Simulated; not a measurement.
Cl on the 1x1 (001) surface of TiAl3 (cut with top plane 2 Al), one in a 1x1 cell, started at the site 'hollow Al-Al-Al-Al over Al at depth 2.1 Å'

All values below come from PBE (plane waves to 420 eV, PAW).

Slab: 11 atoms, 8.4 Å thick at the start under the adsorbate (thin: gaps and levels are the slab's own); k 8x8x1, smearing 0.1 eV, dipole-corrected; 4 atoms held, the rest relaxed; symmetry of the start imposed; no spin, no spin-orbit, no U, no dispersion correction. At the end it is bonded to 4 Al. In PBE this state lies 0.33 eV over the lowest of the starts that converged ('bridge Al-Al (span 2.7 Å)').

```yaml
adsorption energy against ½ Cl2(g): -1.77 eV
work_function_of_the_top_face: 4.08 eV
change_of_the_work_function: -0.17 eV
change_of_the_step_from_the_bottom_to_the_top_vacuum_level_against_the_clean_slab: -0.17 eV
energy_released_by_relaxation from the guessed start: 1.67 eV
height of the binding atom over the mean of the host atoms within 0.3 Å of the top one: 1.960 Å
nearest_host_atoms_of_the_binding_atom: four Al at 2.75 Å (periodic images counted), then Al at 4.00 Å
largest_move_of_a_host_atom: 0.15 Å
cost: very roughly 80 core-seconds
```

A negative adsorption energy means that the adsorbate is more stable on the surface than in its reference.
